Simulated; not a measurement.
Data:

Host crystal: ScAl3, a metal or without a clear band gap (PBE).

End structure of N on the 1x1 (111) surface of ScAl3 (cut with top plane 3 Al + Sc), one in a 1x1 cell, started at the site 'bridge Al-Al (span 2.9 Å)':

```xyz
17
Lattice="5.8071 0.0000 0.0000 -2.9035 5.0291 0.0000 0.0000 0.0000 26.5000" Properties=species:S:1:pos:R:3 pbc="T T T"
Al     1.4341     0.8280     9.5534
Al     4.3729     0.8280     9.5534
Al     2.9035     3.3731     9.5534
Sc     0.0000     3.3527     9.7073
Al     1.4743     4.2039    12.0168
Al    -1.4743     4.2039    12.0168
Al     0.0000     1.6503    12.0168
Sc     2.9035     1.6764    12.1023
Al    -1.4549     2.5120    14.4622
Al     1.4725     2.5026    14.4676
Al     2.9042     0.0040    14.4622
Sc     0.0184    -0.0106    14.4287
Al     1.4483     0.9256    17.1729
Al     4.3070     0.8661    16.7283
Al     2.8261     3.3120    17.1729
Sc    -0.0800     3.3989    16.8759
N     -1.5675     4.2577    17.8721
```

Model: 17-atom slab, 7.4 Å thick at the start under the adsorbate (thin: gaps and levels are the slab's own), 6x6x1 mesh, Fermi-Dirac 0.1 eV, dipole correction, single point; on the structure that PBE left under its start's symmetry; no spin, no spin-orbit, no U, no dispersion correction. At the end it is bonded to 2 Al + Sc. In PBE this state lies 0.05 eV over the lowest of the starts that converged ('hollow Al-Al-Sc over Al at depth 2.5 Å').

A negative adsorption energy means that the adsorbate is more stable on the surface than in its reference.

Task: What work function of the top face does r2SCAN, at the PBE geometry, give?

Result: 4.88 eV

Task: What is the computed change of the work function (r2SCAN, at the PBE geometry)?

Result: 0.55 eV

Task: Predict the adsorption energy against ½ N2(g) at the same level from r2SCAN, at the PBE geometry.

Result: -1.23 eV
